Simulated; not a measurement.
O on the 1x1 (100) surface of Ti3AlC (cut with top plane Al + Ti), one in a 1x1 cell, energies for each (17.5 Å²). Energies are against ½ O2(g), without zero-point or thermal terms; each row is named by its start.

Host crystal: Ti3AlC, a metal or without a clear band gap (PBE).

Calculation: PBE (plane waves to 420 eV, PAW).

Q: Which site binds most strongly?
A. hollow Al-Al-Ti-Ti over Ti at depth 2.1 Å
B. top Ti
C. top Al
D. bridge Al-Ti (span 3.0 Å)

A: A, hollow Al-Al-Ti-Ti over Ti at depth 2.1 Å. Adsorption energies: hollow Al-Al-Ti-Ti over Ti at depth 2.1 Å -4.16 eV; bridge Al-Ti (span 3.0 Å) -3.88 eV; top Ti -2.97 eV; top Al -1.88 eV.
